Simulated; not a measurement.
AlSb held on (001) InP takes an in-plane strain of -4.25 % and relaxes by +3.82 % along the normal; a/√2 of the free crystal is 4.404 Å.

All values below come from PBE (plane waves to 420 eV, PAW). Scalar-relativistic, without spin–orbit coupling. Its k-point mesh 7×7×5, Fermi–Dirac width 0.01 eV.

**Question.** Find the Poisson ratio that this response implies and the critical thickness by Matthews and Blakeslee for 60° dislocations in a single layer, h = b (1 − ν/4) [ln(h/b) + 1] / [4π f (1 + ν)].

**Answer.** ε⊥/ε∥ = −2ν/(1 − ν) gives ν = 0.31 (an average over this finite strain, with about 0.1 % of mesh error in the strains). With b = a/√2 = 4.40 Å and f = 0.0425, iteration ends at h ≈ 11 Å. The formula is an equilibrium bound; grown layers often stay strained beyond it.
